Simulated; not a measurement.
Start from Ge (space group P6_3/mmc, No. 194; a = 4.0607 Å, c = 6.6907 Å; a cell from a computed database, its experimental status unchecked). Axes: x lies along a and z along c of the hexagonal cell.

The values are results of an electronic-structure code, PBE, PAW, cutoff 420 eV, without spin-orbit coupling, earlier PAW set, not measurements.

For the base:

```
Quantity                        Result
-----------------------------  -------
Shortest interatomic distance  2.490 Å
Pressure                       0.0 GPa
```

Now apply this change: the symmetric strain tensor [0.0242 -0.0279 -0.0077; -0.0279 0.0039 -0.0047; -0.0077 -0.0047 0.0039]; the atoms relax in the strained cell.

Task: Predict the new energy relative to the base.

Result: The energy rises by 17 meV/atom.

Task: Estimate the effect on the largest internal atomic displacement.

Result: The largest internal atomic displacement amounts to 0.023 Å.

Task: Estimate the effect on the shortest interatomic distance.

Result: The shortest interatomic distance goes up by 0.007 Å (2.490 Å → 2.497 Å).

Task: Estimate the effect on the pressure.

Result: The pressure (mean of the normal stresses, compression positive) goes from zero to -1.6 GPa.

The mesh was chosen for an insulator and is coarse for the gapless case. No phonon test of stability was made. This is not the structure that Ge has at room temperature and ambient pressure.
